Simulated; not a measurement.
System: LaSi2 (I4₁/amd, No. 141). Method: PBE (plane waves, PAW).

Numerical settings: plane-wave cutoff 500 eV, scalar-relativistic PAW data made under PBE.

Computed at the level's own relaxed cell.

Give the computed equilibrium volume per atom, lattice constant a and lattice parameter c.


equilibrium volume per atom: 21.75 Å³/atom
lattice constant a: 4.333 Å
lattice parameter c: 13.905 Å

Spin–orbit coupling is not included.

It cost roughly 8 core-minutes of CPU time.
